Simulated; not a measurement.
**Carrier doping in CaMg2Bi2**

Take CaMg2Bi2 (space group P-3m1, No. 164; a = 4.735 Å, c = 7.598 Å) as the base.

Carriers are added at fixed cell with a uniform background; the Fermi–Dirac width is that of 300 K.

The values are results of PBEsol, PAW, 420 eV (scalar-relativistic without spin-orbit coupling), not measurements.

Notes on the quantities. Fermi level from band edge: Fermi level relative to the doped band's edge (positive inside the band; to 0.05 eV).

| change | Fermi level from band edge | gap between the host's bands | largest internal atomic displacement |
|---|---|---|---|
| undoped | – | 0.52 eV | – |
| electrons 3.0×10^21 cm⁻³ | +0.65 eV | 0.48 eV | 0.018 Å |
| electrons 5.0×10^21 cm⁻³ | +0.80 eV | 0.46 eV | 0.031 Å |
| electrons 1.0×10^22 cm⁻³ | +1.10 eV | 0.44 eV | 0.040 Å |
| holes 3.0×10^21 cm⁻³ | +0.65 eV | 0.59 eV | 0.014 Å |
| holes 5.0×10^21 cm⁻³ | +0.85 eV | 0.64 eV | 0.022 Å |
| holes 1.0×10^22 cm⁻³ | +1.00 eV | 0.74 eV | 0.038 Å |

Charged cell with a jellium background: band edges are those of the host's band count, energies are not comparable with the neutral cell, and many-body gap narrowing is missing. Spin-orbit coupling, missing from the scalar runs, can matter with Bi. Whether these cells are dynamically stable was not tested.
